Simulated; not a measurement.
We look at the surface energy of the Ag(110) slab, the mean of its two faces. Reaction: 13 Ag (fcc) → cell A.

Cell A: a slab of Ag (fcc, Fm-3m) cut along (110), 13 atoms, rectangular cell of 4.15 × 2.93 Å (12.2 Å²), symmetry Pmmm, 17.4 Å thick under 16 Å of vacuum, in-plane vectors held at the crystal's; planes from bottom to top: Ag × 13; all atoms within 0.5 Å of the crystal's sites, so no reconstruction; spin state with PBE: run without spin, k-point mesh 11×16×1.
```
CELL_PARAMETERS angstrom
      4.14786     0.00000     0.00000
      0.00000     2.93298     0.00000
      0.00000     0.00000    33.59786
ATOMIC_POSITIONS crystal
  Ag 0.00000 0.00000 0.24105
  Ag 0.50000 0.50000 0.28086
  Ag 0.00000 0.00000 0.32615
  Ag 0.50000 0.50000 0.36926
  Ag 0.00000 0.00000 0.41289
  Ag 0.50000 0.50000 0.45646
  Ag 0.00000 0.00000 0.50000
  Ag 0.50000 0.50000 0.54354
  Ag 0.00000 0.00000 0.58711
  Ag 0.50000 0.50000 0.63074
  Ag 0.00000 0.00000 0.67385
  Ag 0.50000 0.50000 0.71914
  Ag 0.00000 0.00000 0.75895
```

Reference: Ag (fcc, Fm-3m), 1 atom in the cell, a perfect crystal on lattice vectors that match the other cells', k-point mesh 11×16×31 on the run's own vectors.

All numbers come from an electronic-structure code, plane waves with PAW, the program's default PAW set, cutoff 420 eV, 500 eV for r2SCAN. The structures are at rest with PBE, within the held lattices; other levels are single points on them. Neutral cells; Fermi-Dirac smearing of at most 0.10 eV in the solids, energies taken to zero width. The lattices are those relaxed with PBE, so at other levels the solids can be strained, which adds to the spread. A dispersion term (D3(BJ), or D4 for r2SCAN) was computed beside these levels and is taken off wherever the name lacks it. Nuclei at rest; no vibrational terms. The structures are the rest points that the relaxations reached, not proven lowest. No correction for cell size.

Task: Give the value at the level PBE.

Result: 0.89 J/m², for 13 Ag (fcc) → cell A.

Task: What do the other levels give, and how wide is the spread?

Result: 
```json
[
 {"Method": "r2SCAN", "value (J/m²)": "1.06", "less PBE": "0.17"}
]
```

The levels span 0.17 J/m², from PBE (0.89) to r2SCAN (1.06).
